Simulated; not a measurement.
## A computed series for hypothetical R-3m BeBr2: stacking variants

Base system: BeBr$_{2}$ in the CdCl2 type structure (space group R-3m, No. 166; a = 3.465 Å, c = 18.389 Å (hexagonal axes); a hypothetical phase, not in the database extracts checked; layered, stacked along the Cartesian z axis).

Each stacking is relaxed in cell and atoms and keeps the space group of its start. The base too has each layer shifted by a/√3, but the other way: its facing Br atoms sit over hollows, whereas in the second case (also R-3m) they sit directly atop one another. They do so as well in the unshifted 180° case, and in every other gap between layers of the case with two unturned layers. Such atop stackings may be held by symmetry alone. Here a/√3 is a third of the long diagonal of a hexagonal layer's cell, and shifts in brackets are in units of the in-plane vectors.

Levels (PAW): PBE-D3(BJ) (420 eV, scalar-relativistic without spin-orbit coupling); PBEsol-D3(BJ) (420 eV, no SOC).

The base cell above is that of PBE-D3(BJ); each level relaxes its own structures.

```json
[
 {"case": "one layer a cell, next layer not shifted, start P-3m1", "shift of the gap caused by the change, PBE-D3(BJ)": "+0.27 eV", "shift of the gap caused by the change, PBEsol-D3(BJ)": "+0.36 eV"},
 {"case": "one layer a cell, next layer shifted by a/√3 one way, start R-3m", "shift of the gap caused by the change, PBE-D3(BJ)": "+0.17 eV", "shift of the gap caused by the change, PBEsol-D3(BJ)": "+0.23 eV"},
 {"case": "two layers a cell, second shifted by a/√3 one way, start P-3m1", "shift of the gap caused by the change, PBE-D3(BJ)": "+0.06 eV", "shift of the gap caused by the change, PBEsol-D3(BJ)": "?"},
 {"case": "two layers a cell, second turned by 180° and not shifted, start P6_3/mmc", "shift of the gap caused by the change, PBE-D3(BJ)": "+0.09 eV", "shift of the gap caused by the change, PBEsol-D3(BJ)": "?"},
 {"case": "two layers a cell, second turned by 180° and shifted by a/√3 one way, start P6_3mc", "shift of the gap caused by the change, PBE-D3(BJ)": "+0.12 eV", "shift of the gap caused by the change, PBEsol-D3(BJ)": "+0.16 eV"}
]
```

**Question.** What belongs in the blanks?

**Answer.** 
- two layers a cell, second shifted by a/√3 one way, start P-3m1, shift of the gap caused by the change, PBEsol-D3(BJ): +0.09 eV
- two layers a cell, second turned by 180° and not shifted, start P6_3/mmc, shift of the gap caused by the change, PBEsol-D3(BJ): +0.14 eV

PBE-D3(BJ) lies below PBEsol-D3(BJ) in every row, by 0.03 eV to 0.09 eV. They put the cases in the same order.

No phonon test of stability was made.
